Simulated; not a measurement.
ZnO under load (space group P6_3mc), the program with r2SCAN with spin-orbit coupling, rigid bands. Condition of this run: biaxial stress in the c plane of -2.2 GPa (compression positive) (the target of the relaxation). Band gap 1.23 eV, N_c = 2.22e18 cm⁻³ and N_v = 7.50e19 cm⁻³ at 300 K, conductivity masses along y (a = (3.26, 0.00, 0.00) Å; b = (-1.63, 2.83, 0.00) Å; c = (0.00, 0.00, 5.16) Å) of 0.204 mₑ (electrons) and 1.77 mₑ (holes). Take k_BT = 0.02585 eV.

**Question.** Find the intrinsic carrier density and the intrinsic Fermi level.

**Answer.** n_i = √(N_c N_v) exp(−E_g/2k_BT) = 1.29e19 × exp(−23.79) = 6.0e8 cm⁻³. The level lies (k_BT/2) ln(N_v/N_c) = 45 meV from mid-gap (positive towards the conduction band). Each 0.1 eV added to the gap lowers n_i by a factor of 6.9.

**Question.** What built-in voltage has an abrupt junction with N_A = 1e16 and N_D = 1e17 cm⁻³, all dopants ionised?

**Answer.** V_bi = E_g/e − (k_BT/e) ln(N_c N_v/(N_A N_D)) = 1.23 − 0.02585 × 12.02 = 0.92 V, for the computed gap.

**Question.** A film of it is 8 nm thick, with its normal along the direction named. Estimate the confinement energies in an infinite well.

**Answer.** ħ²π²/(2m t²) = 0.376 eV·nm²/(m/mₑ × t²) gives 28.8 meV for electrons and 3.32 meV for holes, so the gap would widen to about 1.26 eV. Finite barriers and nonparabolic bands lower this, and with several valleys or bands the heaviest mass along the normal sets the lowest level, not this average.

Rigid bands with the computed gap; masses take one relaxation time for all states. Geometry: cell and atoms relaxed with PBEsol.
